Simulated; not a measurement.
Consider Li$_{2}$O in the anti-CdI2 type structure (space group P-3m1, No. 164).

```
CELL_PARAMETERS angstrom
      3.05300     0.00000     0.00000
     -1.52650     2.64397     0.00000
      0.00000     0.00000     3.45994
ATOMIC_POSITIONS crystal
  O  0.00000 0.00000 0.00000
  Li 0.33333 0.66667 0.19663
  Li 0.66667 0.33333 0.80337
```

Method: DFT with PBE-D3(BJ), PAW potentials and a 420 eV plane-wave cutoff, scalar-relativistic without spin-orbit coupling.

Before the change:

Band gap: 2.57 eV
Shortest interatomic distance: 1.889 Å
C/a ratio: 1.133
Width of the top valence band: 1.37 eV

One thing is altered: cell and atoms relaxed at P = 15 GPa.

Task: How does this affect the band gap, shortest interatomic distance, c/a ratio and width of the top valence band?

Result: The band gap goes up by 1.63 eV, from 2.57 eV to 4.20 eV; the shortest interatomic distance shrinks by 0.066 Å (1.889 Å → 1.823 Å); the c/a ratio drops by 0.144, from 1.133 to 0.990; the width of the top valence band increases by 1.27 eV, from 1.37 eV to 2.64 eV.

Relaxations can't break the symmetry they start with, and stability was not tested. The cell may lie outside the range where this phase exists. The base is a generated model structure; Li2O need not exist in this form.
